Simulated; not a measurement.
Defect: interstitial H in Cd(GaSe2)2 (I-4), charge state +1. The step: a concerted move, in which H travels most; the atom moves 2.09 Å along (0.05, 0.29, 0.11) of the unit cell; the moving atom starts with neighbours Se at 1.49 Å and ends with Se at 1.49 Å. A PBE band (plane-wave PAW, the Γ point alone, 56 host sites, 28 SCF runs with any check of the saddle's order, static, no finite-size correction) gives a forward barrier of 0.33 eV. The saddle point's order was not checked. The charge state is imposed; whether it is stable for some Fermi level was not computed. Sites that were not tried may lie lower.

Single points at the band's start and saddle point can refine it. Rough cost of one point, in units of the band's mean SCF on the same machine:

```
Level                                             Cost of one point
------------------------------------------------  -----------------
PBE, a 2×2×2 k-point mesh shifted by half a step            about 9
r2SCAN at 500 eV, the Γ point alone                         about 3
```

Question: Which of these move the barrier by more than 0.1 eV, and how far does each move it?

Answer: Not one does. PBE, a 2×2×2 k-point mesh shifted by half a step: -0.03 eV; r2SCAN at 500 eV, the Γ point alone: +0.08 eV. Each functional is compared with PBE at the same k-points.

The program is a first-principles code.
